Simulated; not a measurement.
**(Si)2/(Ge)2 zinc blende (110) superlattice on Si**

A (110) superlattice of 2 layers of Si and 2 of Ge (both in the zinc blende type), in-plane lattice that of Si; the cell holds Si4Ge4.

Calculation: PBE (plane waves to 420 eV, PAW). No spin–orbit coupling; PBE gaps are too small against experiment. Its k-point mesh 8×6×4, Fermi–Dirac width 0.01 eV.

* **period**: 8.02 Å
* **in-plane lattice vector**: 3.869 Å
* **strain of bulk Ge held on this lattice, in plane and along the normal**: -5.03 and -5.10 %, then +3.07 %
* **PBE gap of the superlattice over the mesh and listed points off it**: 0.12 eV

```
GeSi
1.0
    3.86904     0.00000     0.00000
    0.00000     5.46735     0.00000
    0.00000     0.00000     8.02081
Si Ge
4 4
Direct
  0.00000   0.00313   0.00123
  0.50000   0.24687   0.00123
  0.50000   0.50313   0.23799
  0.00000   0.74687   0.23799
  0.00000   0.99153   0.48810
  0.50000   0.25847   0.48810
  0.50000   0.49153   0.75112
  0.00000   0.75847   0.75112
```
